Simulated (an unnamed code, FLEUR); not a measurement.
A FLEUR input for a self-consistent single point of Sr3Cr (Pm-3m, 4 atoms in the cell) (DFT, PBEsol, all-electron FLAPW (FLEUR), scalar-relativistic valence):

Input of the input generator:

```
Sr3Cr crystal
&input film=f /
10.2692215160 0.0000000000 0.0000000000
0.0000000000 10.2692215160 0.0000000000
0.0000000000 0.0000000000 10.2692215160
1.0
1.0 1.0 1.0

4
38 0.0000000000 0.5000000000 0.5000000000 : 0.00
38 0.5000000000 0.0000000000 0.5000000000 : 0.00
38 0.5000000000 0.5000000000 0.0000000000 : 0.00
24 0.0000000000 0.0000000000 0.0000000000 : 3.00

&comp jspins=2 /
&exco xctyp='PBEs' /
&kpt div1=5 div2=5 div3=5 /
&end /
```

```xml
<?xml version="1.0" encoding="UTF-8" standalone="no"?>
<fleurInput fleurInputVersion="0.39">
   <comment>
      Sr3Cr crystal                                                                                       
   </comment>
   <calculationSetup>
      <cutoffs Kmax="3.8" Gmax="11.4" GmaxXC="11.4" numbands="0"/>
      <scfLoop itmax="100" minDistance="0.00001" maxIterBroyd="15" imix="Anderson" alpha="0.05" precondParam="0.0" spinf="2.0"/>
      <coreElectrons ctail="T" frcor="F" kcrel="0" coretail_lmax="0"/>
      <xcFunctional name="PBEs" relativisticCorrections="F"/>
      <magnetism jspins="2"/>
      <soc l_soc="F" theta="0.0" phi="0.0" spav="F"/>
      <expertModes spex="0" secvar="F"/>
      <geometryOptimization l_f="T" forcealpha="1.0" forcemix="BFGS" epsdisp="0.00001" epsforce="0.00001"/>
      <ldaU l_linMix="F" mixParam="0.05" spinf="1.0"/>
   </calculationSetup>
   <cell>
      <bzIntegration valenceElectrons="44.0" mode="gauss" fermiSmearingEnergy="0.00999582">
         <kPointListSelection listName="default-1"/>
         <!-- k-points included here -->
         <xi:include xmlns:xi="http://www.w3.org/2001/XInclude" href="kpts.xml"> </xi:include>
      </bzIntegration>
      <!-- symmetry operations included here -->
      <xi:include xmlns:xi="http://www.w3.org/2001/XInclude" href="sym.xml"> </xi:include>
      <bulkLattice scale="1.0">
         <bravaisMatrix>
            <row-1>   10.2692215160000000     0.0000000000000000     0.0000000000000000</row-1>
            <row-2>    0.0000000000000000    10.2692215160000000     0.0000000000000000</row-2>
            <row-3>    0.0000000000000000     0.0000000000000000    10.2692215160000000</row-3>
         </bravaisMatrix>
      </bulkLattice>
   </cell>
   <atomSpecies>
      <species name="Strontium (Sr)" element="Sr" atomicNumber="38">
         <mtSphere radius="2.68" gridPoints="925" logIncrement="0.014"/>
         <atomicCutoffs lmax="10" lnonsphr="8"/>
         <electronConfig flipSpins="F">
            <coreConfig>(1s1/2) (2s1/2) (2p1/2) (2p3/2) (3s1/2) (3p1/2) (3p3/2) (3d3/2) (3d5/2)</coreConfig>
            <valenceConfig>(4s1/2) (4p1/2) (4p3/2) (5s1/2)</valenceConfig>
         </electronConfig>
         <energyParameters s="5" p="5" d="4" f="4"/>
         <lo type="SCLO" l="0" n="4" eDeriv="0"/>
         <lo type="SCLO" l="1" n="4" eDeriv="0"/>
      </species>
      <species name="Chromium (3.000" element="Cr" atomicNumber="24">
         <mtSphere radius="2.68" gridPoints="925" logIncrement="0.013"/>
         <atomicCutoffs lmax="10" lnonsphr="8"/>
         <electronConfig flipSpins="F">
            <coreConfig>(1s1/2) (2s1/2) (2p1/2) (2p3/2)</coreConfig>
            <valenceConfig>(3s1/2) (3p1/2) (3p3/2) (4s1/2) (3d3/2) (3d5/2)</valenceConfig>
            <stateOccupation state="(4s1/2)" spinUp="0.5" spinDown="0.5"/>
            <stateOccupation state="(3d3/2)" spinUp="1.0" spinDown="1.0"/>
            <stateOccupation state="(3d5/2)" spinUp="3.0" spinDown="0.0"/>
         </electronConfig>
         <energyParameters s="4" p="4" d="3" f="4"/>
         <lo type="SCLO" l="0" n="3" eDeriv="0"/>
         <lo type="SCLO" l="1" n="3" eDeriv="0"/>
      </species>
   </atomSpecies>
   <atomGroups>
      <atomGroup species="Strontium (Sr)">
         <relPos label="                   1">.0000000000 1.000/2.000 1.000/2.000</relPos>
         <relPos label="                   2">1.000/2.000 .0000000000 1.000/2.000</relPos>
         <relPos label="                   3">1.000/2.000 1.000/2.000 .0000000000</relPos>
         <force calculate="T" relaxXYZ="TTT"/>
      </atomGroup>
      <atomGroup species="Chromium (3.000">
         <relPos label="                   4">.0000000000 .0000000000 .0000000000</relPos>
         <force calculate="T" relaxXYZ="TTT"/>
      </atomGroup>
   </atomGroups>
   <output dos="F" band="F" slice="F">
      <checks vchk="F" cdinf="F"/>
      <bandDOS minEnergy="-.5*Htr" maxEnergy="0.5*Htr" sigma="0.015" storeEVData="T"/>
      <vacuumDOS vacdos="F" integ="F" star="F" nstars="0" locx1="0.0" locy1="0.0" locx2="0.0" locy2="0.0" nstm="0" tworkf="0.0"/>
      <unfoldingBand unfoldBand="F" supercellX="1" supercellY="1" supercellZ="1"/>
      <plotting iplot="0" polar="F">
         <plot TwoD="T" vec1="  1.0  0.0  0.0" vec2="  0.0  1.0  0.0" vec3="  0.0  0.0  1.0" zero="  0.0  0.0  0.0" file="plot"/>
      </plotting>
      <chargeDensitySlicing numkpt="0" minEigenval="0.0" maxEigenval="0.0" nnne="0" pallst="F"/>
      <specialOutput eonly="F"/>
      <magneticCircularDichroism mcd="F" energyLo="-10.0" energyUp="0.0"/>
   </output>
  <!-- We include the file relax.xml here to enable relaxations (see documentation) -->
  <xi:include xmlns:xi="http://www.w3.org/2001/XInclude" href="relax.xml"> <xi:fallback/> </xi:include>
</fleurInput>
```

Question: Write the same calculation as an input for the unnamed code.

Answer: One input that does it (others would too):

Unnamed-code input:
```yaml
crystal:
  lattice:
    - [5.43423800, 0.00000000, 0.00000000]
    - [0.00000000, 5.43423800, 0.00000000]
    - [0.00000000, 0.00000000, 5.43423800]
  atoms:
    - { symbol: Sr, position: [0.00000000, 0.50000000, 0.50000000] }
    - { symbol: Sr, position: [0.50000000, 0.00000000, 0.50000000] }
    - { symbol: Sr, position: [0.50000000, 0.50000000, 0.00000000] }
    - { symbol: Cr, position: [0.00000000, 0.00000000, 0.00000000], spin: 3.0 }
kpoints:
  mp_grid: { grid: [5, 5, 5] }
hamiltonian:
  xc: pbesol
  pseudopotentials: { paw: { folder: ./paw }, kind: paw }
magnetization:
  spin_polarized: true
scf:
  occupations: { method: gaussian, width: 0.272 }
output:
  forces: true
  eigenvalues: true
  stress: true
```

Basis, cutoffs, solver keys and any potentials are the target program's own. This input uses DFT, PBEsol, plane waves, PAW files made with PBE. Both were run: size of the net moment 1.23 μB/atom in FLEUR and 1.23 in the unnamed code.

On the unnamed code: the starting cell comes from a database of computed structures (which also holds hypothetical and non-ambient phases and stackings), without a prior relaxation at this level. Its lattice was rescaled by a random factor within 2.5 % of one. For this run, on top of that: lattice scaled by 0.98. With one magnetic atom in the cell only a parallel order is possible.

On FLEUR: the starting cell comes from a database of computed structures (which also holds hypothetical and non-ambient phases and stackings), without a prior relaxation at this level. Its lattice was rescaled by a random factor within 2.5 % of one. For this run, on top of that: lattice scaled by 0.98. With one magnetic atom in the cell only a parallel order is possible. Values depend on the basis (sphere radii, cutoffs, local orbitals), which need not be converged.
